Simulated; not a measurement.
Cell and atoms of liquid or glassy (it is in mid-quench) carbon (C120): The frame is taken from the quench, at a set temperature of 3262 K (mean kinetic temperature of the ramp that ends there 3647 K), run with the CHGNet potential and a short-range wall. The volume is set by the preparation, not predicted. It is a model cell: composition and starting density were chosen by hand, and all elements were melted together. Levels lie close to the Fermi energy in this frame, and no moments were tried. The stretch lasted under a few ps.

```yaml
crystal:
  lattice:
    - [10.66140, 0.00000, 0.00000]
    - [0.00000, 10.66140, 0.00000]
    - [0.00000, 0.00000, 10.66140]
  atoms:
    - { symbol: C, position: [0.54324, 0.24125, 0.20339] }
    - { symbol: C, position: [0.93255, 0.11023, 0.54631] }
    - { symbol: C, position: [0.30170, 0.74645, 0.90593] }
    - { symbol: C, position: [0.71283, 0.13375, 0.79291] }
    - { symbol: C, position: [0.46785, 0.84603, 0.34841] }
    - { symbol: C, position: [0.62482, 0.76627, 0.98342] }
    - { symbol: C, position: [0.95564, 0.38887, 0.47909] }
    - { symbol: C, position: [0.24548, 0.07757, 0.74580] }
    - { symbol: C, position: [0.65172, 0.16485, 0.16674] }
    - { symbol: C, position: [0.43502, 0.25516, 0.10483] }
    - { symbol: C, position: [0.34412, 0.20162, 0.53077] }
    - { symbol: C, position: [0.51865, 0.69755, 0.70738] }
    - { symbol: C, position: [0.02539, 0.38458, 0.59061] }
    - { symbol: C, position: [0.62421, 0.64721, 0.63611] }
    - { symbol: C, position: [0.23457, 0.10051, 0.95271] }
    - { symbol: C, position: [0.42653, 0.69260, 0.93216] }
    - { symbol: C, position: [0.05360, 0.37996, 0.26760] }
    - { symbol: C, position: [0.89932, 0.15102, 0.27073] }
    - { symbol: C, position: [0.04698, 0.58496, 0.16189] }
    - { symbol: C, position: [0.72079, 0.22520, 0.54354] }
    - { symbol: C, position: [0.92358, 0.91074, 0.11762] }
    - { symbol: C, position: [0.98653, 0.98516, 0.54838] }
    - { symbol: C, position: [0.65655, 0.20898, 0.91915] }
    - { symbol: C, position: [0.13728, 0.21307, 0.89564] }
    - { symbol: C, position: [0.08201, 0.90841, 0.46182] }
    - { symbol: C, position: [0.66910, 0.30916, 0.46953] }
    - { symbol: C, position: [0.37160, 0.69971, 0.47480] }
    - { symbol: C, position: [0.97147, 0.32123, 0.81470] }
    - { symbol: C, position: [0.98481, 0.32738, 0.70164] }
    - { symbol: C, position: [0.73615, 0.67860, 0.43414] }
    - { symbol: C, position: [0.94234, 0.94142, 0.68132] }
    - { symbol: C, position: [0.29382, 0.22969, 0.42710] }
    - { symbol: C, position: [0.34929, 0.72347, 0.61852] }
    - { symbol: C, position: [0.02759, 0.28504, 0.37494] }
    - { symbol: C, position: [0.01570, 0.68156, 0.91273] }
    - { symbol: C, position: [0.02118, 0.38837, 0.04080] }
    - { symbol: C, position: [0.83894, 0.17972, 0.50533] }
    - { symbol: C, position: [0.05421, 0.55167, 0.41908] }
    - { symbol: C, position: [0.05891, 0.71142, 0.13670] }
    - { symbol: C, position: [0.81080, 0.90161, 0.66766] }
    - { symbol: C, position: [0.12902, 0.77156, 0.65950] }
    - { symbol: C, position: [0.51321, 0.64651, 0.83739] }
    - { symbol: C, position: [0.73733, 0.82130, 0.41165] }
    - { symbol: C, position: [0.66906, 0.14644, 0.02814] }
    - { symbol: C, position: [0.03753, 0.27522, 0.92786] }
    - { symbol: C, position: [0.21851, 0.72506, 0.44390] }
    - { symbol: C, position: [0.36960, 0.50991, 0.75306] }
    - { symbol: C, position: [0.82537, 0.08178, 0.99098] }
    - { symbol: C, position: [0.48794, 0.74259, 0.44282] }
    - { symbol: C, position: [0.02550, 0.82335, 0.21671] }
    - { symbol: C, position: [0.15918, 0.23385, 0.42460] }
    - { symbol: C, position: [0.43157, 0.93626, 0.67112] }
    - { symbol: C, position: [0.78935, 0.88403, 0.11914] }
    - { symbol: C, position: [0.15080, 0.11631, 0.17542] }
    - { symbol: C, position: [0.00958, 0.81134, 0.71685] }
    - { symbol: C, position: [0.79246, 0.04537, 0.85513] }
    - { symbol: C, position: [0.19982, 0.04527, 0.07965] }
    - { symbol: C, position: [0.37813, 0.91212, 0.17206] }
    - { symbol: C, position: [0.26959, 0.92769, 0.07655] }
    - { symbol: C, position: [0.75192, 0.45762, 0.64449] }
    - { symbol: C, position: [0.48561, 0.25228, 0.31474] }
    - { symbol: C, position: [0.91840, 0.57806, 0.94238] }
    - { symbol: C, position: [0.81092, 0.55207, 0.45160] }
    - { symbol: C, position: [0.74384, 0.14253, 0.24578] }
    - { symbol: C, position: [0.19761, 0.23741, 0.14680] }
    - { symbol: C, position: [0.74825, 0.61056, 0.81488] }
    - { symbol: C, position: [0.94600, 0.75553, 0.83186] }
    - { symbol: C, position: [0.79215, 0.92593, 0.79660] }
    - { symbol: C, position: [0.82782, 0.82534, 0.88730] }
    - { symbol: C, position: [0.37905, 0.90212, 0.28867] }
    - { symbol: C, position: [0.49337, 0.49713, 0.80343] }
    - { symbol: C, position: [0.93897, 0.53167, 0.45565] }
    - { symbol: C, position: [0.72730, 0.43786, 0.49886] }
    - { symbol: C, position: [0.49502, 0.77694, 0.01980] }
    - { symbol: C, position: [0.66496, 0.15568, 0.66312] }
    - { symbol: C, position: [0.62951, 0.96383, 0.57404] }
    - { symbol: C, position: [0.92765, 0.20082, 0.39144] }
    - { symbol: C, position: [0.21595, 0.55306, 0.57275] }
    - { symbol: C, position: [0.32151, 0.23816, 0.18645] }
    - { symbol: C, position: [0.29399, 0.75717, 0.78271] }
    - { symbol: C, position: [0.18961, 0.42999, 0.62794] }
    - { symbol: C, position: [0.24801, 0.15535, 0.64636] }
    - { symbol: C, position: [0.98984, 0.11626, 0.16639] }
    - { symbol: C, position: [0.37405, 0.35742, 0.91025] }
    - { symbol: C, position: [0.74101, 0.82396, 0.00171] }
    - { symbol: C, position: [0.35109, 0.93769, 0.79080] }
    - { symbol: C, position: [0.98840, 0.51955, 0.05501] }
    - { symbol: C, position: [0.82688, 0.52500, 0.88026] }
    - { symbol: C, position: [0.48248, 0.23332, 0.54651] }
    - { symbol: C, position: [0.26029, 0.01667, 0.84999] }
    - { symbol: C, position: [0.72972, 0.88651, 0.53131] }
    - { symbol: C, position: [0.72485, 0.58579, 0.69891] }
    - { symbol: C, position: [0.48427, 0.84540, 0.12238] }
    - { symbol: C, position: [0.22148, 0.83992, 0.99839] }
    - { symbol: C, position: [0.63587, 0.69132, 0.88118] }
    - { symbol: C, position: [0.09108, 0.74310, 0.99143] }
    - { symbol: C, position: [0.68509, 0.87328, 0.27032] }
    - { symbol: C, position: [0.69789, 0.00479, 0.26859] }
    - { symbol: C, position: [0.31598, 0.41466, 0.80178] }
    - { symbol: C, position: [0.45885, 0.31140, 0.98926] }
    - { symbol: C, position: [0.91864, 0.05517, 0.06664] }
    - { symbol: C, position: [0.81132, 0.37322, 0.84530] }
    - { symbol: C, position: [0.19757, 0.38555, 0.75156] }
    - { symbol: C, position: [0.10323, 0.35572, 0.13407] }
    - { symbol: C, position: [0.36397, 0.24022, 0.29693] }
    - { symbol: C, position: [0.55784, 0.87233, 0.24081] }
    - { symbol: C, position: [0.15093, 0.80691, 0.54240] }
    - { symbol: C, position: [0.60839, 0.70768, 0.50560] }
    - { symbol: C, position: [0.18549, 0.21046, 0.75786] }
    - { symbol: C, position: [0.53239, 0.28872, 0.43933] }
    - { symbol: C, position: [0.51862, 0.01011, 0.61764] }
    - { symbol: C, position: [0.52777, 0.15182, 0.63872] }
    - { symbol: C, position: [0.43069, 0.78492, 0.70991] }
    - { symbol: C, position: [0.57115, 0.37698, 0.81470] }
    - { symbol: C, position: [0.71831, 0.37091, 0.75300] }
    - { symbol: C, position: [0.16439, 0.59679, 0.46788] }
    - { symbol: C, position: [0.06065, 0.50937, 0.27358] }
    - { symbol: C, position: [0.56665, 0.28545, 0.89486] }
    - { symbol: C, position: [0.05305, 0.88538, 0.33544] }
    - { symbol: C, position: [0.34502, 0.60213, 0.64831] }
```

These are PBE, scalar-relativistic without spin-orbit coupling (plane waves to 420 eV, PAW) values and carry that method's errors. Sampling: one k-point at (1/4, 1/4, 1/4); Fermi-Dirac width 0.1 eV; no spin polarisation. One k-point is coarse where levels lie close to the Fermi energy, as here: forces can move by some tenths of an eV/Å on a denser mesh.

Problem. What static pressure (without the ions' kinetic part) does the frame have on this sampling and cutoff?

Solution. -1.09 GPa

Problem. Give the DFT forces beside those of the CHGNet potential, and the mean absolute difference of the components.

Solution. 
| atom | Fx | Fy | Fz | Fx CHGNet | Fy CHGNet | Fz CHGNet |
|---|---|---|---|---|---|---|
| C1 | 1.09 | -1.60 | -6.03 | -0.45 | -0.67 | -5.35 |
| C2 | 2.98 | -4.16 | -2.37 | 1.50 | -3.07 | -1.12 |
| C3 | 1.64 | -0.48 | 4.97 | -0.16 | 0.40 | 3.54 |
| C4 | -0.07 | 1.32 | 1.73 | -0.18 | 1.28 | 2.81 |
| C5 | 5.02 | -1.87 | 1.20 | 4.41 | -0.99 | -0.30 |
| C6 | 1.46 | -0.39 | -1.54 | 2.30 | -0.44 | -1.28 |
| C7 | 3.06 | 1.35 | -0.46 | 3.50 | 1.19 | 0.89 |
| C8 | -0.02 | 2.37 | -4.19 | -1.50 | 4.85 | -5.55 |
| C9 | -4.57 | 4.48 | -5.89 | -2.68 | 3.79 | -5.00 |
| C10 | 1.87 | 0.03 | 3.10 | 2.96 | -0.14 | 1.74 |
| C11 | 3.30 | -1.41 | 7.60 | 2.79 | -1.72 | 9.50 |
| C12 | 6.28 | -3.25 | 2.49 | 5.16 | -2.27 | 1.79 |
| C13 | 1.72 | -1.54 | 3.82 | 1.42 | -1.72 | 2.86 |
| C14 | -4.74 | 4.71 | -2.93 | -3.43 | 3.74 | -2.24 |
| C15 | -5.33 | -0.02 | 2.72 | -4.90 | 0.61 | 2.07 |
| C16 | -2.59 | 3.88 | 2.33 | -1.73 | 2.85 | 2.43 |
| C17 | 1.37 | 0.11 | -2.17 | 0.88 | 0.82 | -3.10 |
| C18 | -1.14 | -0.77 | -2.39 | -1.48 | -0.31 | -1.64 |
| C19 | -1.40 | -0.85 | -0.93 | -1.07 | -0.62 | -1.21 |
| C20 | 4.37 | -5.30 | 4.30 | 2.15 | -3.44 | 2.48 |
| C21 | -0.36 | 0.63 | 0.98 | -2.23 | 0.21 | 2.93 |
| C22 | 0.39 | 1.65 | 1.38 | 0.24 | 1.67 | 1.84 |
| C23 | 2.69 | -5.56 | -2.30 | 3.14 | -5.10 | -2.39 |
| C24 | 6.63 | -5.44 | -1.27 | 6.64 | -6.17 | -1.13 |
| C25 | -2.36 | -0.68 | 2.56 | -2.65 | -0.60 | -0.31 |
| C26 | -2.67 | 5.53 | -2.43 | -1.53 | 4.39 | -1.77 |
| C27 | -3.49 | 2.35 | 2.45 | -4.79 | 3.12 | 2.61 |
| C28 | -4.23 | -0.43 | 7.95 | -5.64 | -0.24 | 5.89 |
| C29 | 2.07 | 1.65 | -7.86 | 0.89 | 1.59 | -6.12 |
| C30 | -0.59 | -0.17 | 0.77 | -1.89 | 0.62 | 1.13 |
| C31 | 2.46 | -3.97 | -5.55 | 1.07 | -4.93 | -5.57 |
| C32 | -6.82 | 1.52 | -8.71 | -6.35 | 1.99 | -8.68 |
| C33 | 2.48 | -0.68 | -2.72 | 1.51 | -1.30 | -2.30 |
| C34 | 5.41 | 3.90 | 1.87 | 3.46 | 3.97 | 2.49 |
| C35 | -4.44 | -1.75 | -0.92 | -2.53 | -1.50 | -0.99 |
| C36 | 2.08 | -1.84 | -0.79 | 2.47 | -1.96 | -0.54 |
| C37 | -0.29 | 2.92 | -0.52 | 1.62 | 0.50 | -0.58 |
| C38 | 2.21 | 1.29 | -5.05 | 2.25 | 1.51 | -5.82 |
| C39 | 0.81 | 3.18 | -0.54 | 0.54 | 2.81 | -0.28 |
| C40 | 0.37 | 0.66 | -3.37 | 1.70 | 1.18 | -1.29 |
| C41 | -2.82 | 1.50 | 3.90 | -2.38 | 1.46 | 2.85 |
| C42 | 2.47 | -3.97 | 0.77 | 2.47 | -3.64 | 0.76 |
| C43 | 0.81 | -2.69 | -0.76 | 1.74 | -2.42 | -1.34 |
| C44 | 5.45 | -0.84 | 2.30 | 6.34 | -1.89 | 0.77 |
| C45 | -4.28 | 6.15 | 0.12 | -3.73 | 6.00 | 1.66 |
| C46 | 3.23 | -0.49 | -0.31 | 3.40 | -1.43 | 1.33 |
| C47 | 5.71 | 5.48 | -3.90 | 6.28 | 5.39 | -2.52 |
| C48 | -6.09 | 0.88 | -3.87 | -6.63 | 1.27 | -3.25 |
| C49 | 0.61 | 1.83 | -1.80 | 0.13 | 1.03 | -1.07 |
| C50 | -0.17 | 3.17 | 0.78 | -0.87 | 3.67 | 0.25 |
| C51 | -1.40 | 0.63 | -0.55 | -1.25 | 0.59 | -0.83 |
| C52 | -4.07 | -4.69 | 7.14 | -2.95 | -3.79 | 5.86 |
| C53 | 0.49 | -3.77 | -2.14 | 1.90 | -1.64 | -0.34 |
| C54 | -5.30 | 2.46 | -0.65 | -5.59 | 1.51 | -1.98 |
| C55 | -0.81 | 1.53 | 2.56 | -0.32 | 0.96 | 2.50 |
| C56 | -0.92 | 0.75 | 0.13 | -0.30 | 1.46 | 0.24 |
| C57 | 3.34 | -1.55 | -4.05 | 2.02 | -0.52 | -2.61 |
| C58 | -3.78 | -0.91 | -10.02 | -3.35 | -0.14 | -7.75 |
| C59 | -0.70 | -0.10 | 3.25 | -1.08 | -0.30 | 1.97 |
| C60 | -2.68 | -1.02 | -1.77 | -2.63 | -0.47 | -1.37 |
| C61 | 4.19 | 2.28 | 5.40 | 4.35 | 1.27 | 3.88 |
| C62 | 8.06 | 0.45 | 6.86 | 5.98 | 0.12 | 5.68 |
| C63 | -4.02 | 3.45 | -1.44 | -4.16 | 1.85 | -1.26 |
| C64 | 5.30 | -8.53 | 5.21 | 4.37 | -7.14 | 3.88 |
| C65 | -4.37 | 1.75 | 0.82 | -3.41 | 2.12 | 0.61 |
| C66 | -2.16 | 2.23 | 4.68 | -2.73 | 2.92 | 6.02 |
| C67 | -0.83 | 5.29 | -2.71 | -0.80 | 3.97 | -1.85 |
| C68 | 0.42 | -1.71 | 2.74 | -1.30 | -1.86 | 1.91 |
| C69 | 1.55 | -0.66 | -2.15 | 1.83 | 0.20 | -2.13 |
| C70 | -5.03 | 1.45 | 6.46 | -4.45 | 0.75 | 5.71 |
| C71 | 1.52 | 0.34 | 1.12 | 1.57 | 0.30 | 0.13 |
| C72 | -5.44 | -3.38 | 0.72 | -3.51 | -4.08 | 0.87 |
| C73 | 2.27 | 0.67 | 3.46 | 2.03 | 1.84 | 3.46 |
| C74 | 2.90 | -2.57 | -1.68 | 1.73 | -1.34 | -0.88 |
| C75 | -0.07 | 1.30 | -0.21 | -0.81 | 1.45 | 0.53 |
| C76 | 2.70 | -0.66 | -1.47 | 1.54 | -1.23 | -1.45 |
| C77 | -2.76 | -2.86 | -0.40 | -2.50 | -2.03 | -1.67 |
| C78 | 3.68 | -4.81 | 4.34 | 4.59 | -3.98 | 5.20 |
| C79 | 1.07 | 2.26 | -8.03 | -0.28 | 1.82 | -7.92 |
| C80 | 0.54 | 5.24 | -3.02 | -0.69 | 3.80 | -2.65 |
| C81 | -6.23 | 1.06 | -0.22 | -6.70 | 1.17 | -0.98 |
| C82 | 0.69 | 1.54 | -0.98 | 1.99 | -0.12 | -0.74 |
| C83 | -1.91 | 0.62 | 3.11 | 0.45 | 0.62 | 1.72 |
| C84 | -2.83 | 2.37 | -2.40 | -2.65 | 1.14 | -0.96 |
| C85 | 2.97 | 1.89 | 3.70 | 2.01 | 0.82 | 2.16 |
| C86 | 0.62 | -0.02 | -3.00 | 0.93 | 0.05 | -1.39 |
| C87 | -1.00 | -2.26 | -2.55 | -0.84 | -1.87 | -3.01 |
| C88 | -2.06 | -3.13 | -1.33 | -1.04 | -3.06 | -1.41 |
| C89 | -5.91 | -2.56 | 0.21 | -4.31 | -1.72 | 0.01 |
| C90 | 1.94 | -0.32 | 1.74 | 2.34 | -0.41 | 0.72 |
| C91 | -2.22 | 3.36 | 3.68 | -1.93 | 3.47 | 3.30 |
| C92 | -0.84 | -2.69 | -5.88 | -1.08 | -1.76 | -5.81 |
| C93 | -1.36 | 2.73 | 3.46 | -0.35 | 2.10 | 3.20 |
| C94 | -1.15 | -6.35 | -3.34 | -1.05 | -6.50 | -3.26 |
| C95 | 1.71 | -3.59 | -1.86 | 1.74 | -4.01 | -2.68 |
| C96 | 2.32 | 2.63 | 6.57 | 3.25 | 2.73 | 6.70 |
| C97 | 5.32 | 0.95 | 2.15 | 4.81 | 1.33 | 0.55 |
| C98 | 1.39 | 5.34 | -0.44 | 2.05 | 3.15 | 0.50 |
| C99 | -3.98 | -5.81 | 5.36 | -3.26 | -5.21 | 4.58 |
| C100 | -0.49 | -2.01 | -1.49 | -0.96 | -0.95 | -1.06 |
| C101 | 3.79 | -3.32 | 3.15 | 3.66 | -3.39 | 3.22 |
| C102 | 3.36 | 3.52 | 1.63 | 2.82 | 2.66 | -0.85 |
| C103 | 1.26 | -2.77 | -3.50 | 1.76 | -3.65 | -3.16 |
| C104 | 0.46 | -5.23 | 4.13 | 0.80 | -4.37 | 3.03 |
| C105 | -3.61 | -0.61 | 10.15 | -4.12 | -0.50 | 10.56 |
| C106 | 0.35 | -2.57 | -0.54 | -0.03 | -3.55 | -0.08 |
| C107 | -0.06 | 2.06 | -4.80 | 0.55 | 0.59 | -4.27 |
| C108 | 2.62 | -4.52 | -0.14 | 2.37 | -4.56 | -0.28 |
| C109 | -1.23 | 3.53 | -0.12 | -0.88 | 3.59 | 0.49 |
| C110 | 2.86 | -1.07 | -1.32 | 2.28 | -0.92 | 0.83 |
| C111 | 0.76 | 1.56 | 0.35 | 0.84 | 0.05 | 0.46 |
| C112 | 2.84 | -0.33 | 0.27 | 3.30 | -0.40 | -1.30 |
| C113 | -4.25 | 6.13 | -4.78 | -3.00 | 5.96 | -4.64 |
| C114 | 3.22 | 5.59 | -4.64 | 3.56 | 6.34 | -5.46 |
| C115 | -2.71 | 1.24 | -2.06 | -1.23 | 1.68 | 0.48 |
| C116 | 0.88 | 1.91 | -0.04 | 1.23 | 2.99 | -1.36 |
| C117 | -1.18 | 0.74 | 2.03 | -0.56 | -0.09 | 3.55 |
| C118 | -5.42 | 3.50 | 3.60 | -6.04 | 2.02 | 3.96 |
| C119 | 0.17 | -2.95 | -2.27 | -0.22 | -2.06 | -1.83 |
| C120 | -6.34 | -7.44 | -0.73 | -6.41 | -7.10 | -1.11 |
(forces in eV/Å)
Mean absolute difference 0.749 eV/Å against an r.m.s. DFT component of 3.31 eV/Å.
